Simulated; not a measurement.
A junction of GaP and AlAs (wurtzite type) with the (11-20) plane, the lattice of AlAs, plain interfaces has a valence offset of -0.23 eV and a conduction offset of +0.51 eV (AlAs less GaP; cell of 7/7 layers).

Plane-wave PAW runs of the program at 420 eV without spin–orbit coupling: superlattices relaxed at PBE give the line-up of the potential, and HSE06 the edges of the strained bulks, on coarser meshes and at the points of PBE's edges. Conduction edges are the lowest valleys, and lattices are PBE's, which mostly lie over measured ones. Materials are held in the type named, stable or not, and perovskites are cubic and untilted by symmetry.

The pair is picked from cases where an offset moves by 0.05 eV or more.

### Question
How do they change on going to the lattice of GaP, all else kept?

### Answer
The valence offset moves by +0.31 eV to +0.08 eV, and the conduction offset moves by -0.87 eV to -0.36 eV.
